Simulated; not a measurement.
Starting structure for one N on a W slab with (110) faces (20 atoms a cell, 5 planes), at the in-plane lattice given, started with N 2.2 Å from W-W-W.

```yaml
crystal:
  lattice:
    - [6.32000, 0.00000, 0.00000]
    - [3.16000, 4.46891, 0.00000]
    - [0.00000, 0.00000, 27.50000]
  atoms:
    - { symbol: W, position: [0.00000, 0.00000, 0.29091] }
    - { symbol: W, position: [0.50000, 0.00000, 0.29091] }
    - { symbol: W, position: [0.00000, 0.50000, 0.29091] }
    - { symbol: W, position: [0.50000, 0.50000, 0.29091] }
    - { symbol: W, position: [0.75000, 0.50000, 0.37216] }
    - { symbol: W, position: [0.25000, 0.50000, 0.37216] }
    - { symbol: W, position: [0.75000, 0.00000, 0.37216] }
    - { symbol: W, position: [0.25000, 0.00000, 0.37216] }
    - { symbol: W, position: [0.99811, 0.99442, 0.45284] }
    - { symbol: W, position: [0.49841, 0.00192, 0.45413] }
    - { symbol: W, position: [0.00095, 0.50671, 0.45441] }
    - { symbol: W, position: [0.50215, 0.50206, 0.45329] }
    - { symbol: W, position: [0.75033, 0.49450, 0.53360] }
    - { symbol: W, position: [0.24804, 0.49469, 0.53416] }
    - { symbol: W, position: [0.74851, 0.00235, 0.53544] }
    - { symbol: W, position: [0.25108, 0.00670, 0.53564] }
    - { symbol: W, position: [0.00213, 0.00162, 0.61573] }
    - { symbol: W, position: [0.50018, 0.99425, 0.61484] }
    - { symbol: W, position: [0.99798, 0.49498, 0.61548] }
    - { symbol: W, position: [0.49863, 0.50278, 0.61674] }
    - { symbol: N, position: [0.68750, 0.62500, 0.66887] }
```

Computed with PBE (plane waves to 420 eV, PAW).

Set-up: 21 atoms; mesh 6x7x1; 0.1 eV smearing; dipole correction on; 8 atoms held, the rest relaxed; no symmetry held; no spin, no spin-orbit, no U, no dispersion correction. Held atoms (counted from 1): 1, 2, 3, 4, 5, 6, 7, 8.

**Question.** Which atoms move most when this structure relaxes, how far, and what energy is gained?

**Answer.** the energy falls by 1.10 eV. At the end it is bonded to 3 W. In PBE it is, or lies within 0.03 eV of, the lowest of the starts that converged. Moves over a fifth of the largest (Å, atoms counted from 1):

| atom | Δx | Δy | Δz |
|---|---|---|---|
| N21 | 0.00 | -0.15 | -0.25 |
| W18 | 0.02 | 0.07 | 0.09 |
| W19 | 0.03 | 0.03 | 0.11 |
| W13 | 0.02 | 0.02 | 0.09 |
| W17 | -0.02 | -0.09 | -0.02 |
| W20 | 0.00 | -0.01 | 0.08 |
| W15 | 0.00 | -0.01 | 0.06 |
| W16 | -0.02 | -0.03 | 0.06 |
| W9 | 0.03 | 0.04 | 0.04 |

Path of the relaxation:

```tsv
step	E − E_final (eV)	largest force component (eV/Å)
1	1.101	4.111
2	0.193	1.562
3	0.038	0.410
5	0.002	0.151
6	0.000	0.013
7	0.000	0.014
```
